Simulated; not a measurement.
```
CELL_PARAMETERS angstrom
      3.86787     0.00000     0.00000
     -1.93394     3.34968     0.00000
      0.00000     0.00000     9.67826
ATOMIC_POSITIONS crystal
  Si 0.00000 0.00000 0.99813
  Si 0.00000 0.00000 0.24243
  Si 0.33333 0.66667 0.32389
  Si 0.33333 0.66667 0.56819
  Ge 0.66667 0.33333 0.65496
  Ge 0.66667 0.33333 0.91136
```

The numbers are results of PBE (plane waves to 420 eV, PAW), not measurements. No spin–orbit coupling; PBE gaps are too small against experiment. Its k-point mesh 9×9×3, Fermi–Dirac width 0.01 eV.

Q: This cell holds two materials in layers. Name them, and give its gap.

A: A (111) superlattice of 2 double layers of Si and 1 of Ge (both in the zinc blende type), in-plane lattice that of Si; the cell holds Si4Ge2.
- strain of bulk Ge held on this lattice, in plane and along the normal: -5.05 %, then +1.95 %
- PBE gap of the superlattice over the mesh and listed points off it: 0.51 eV
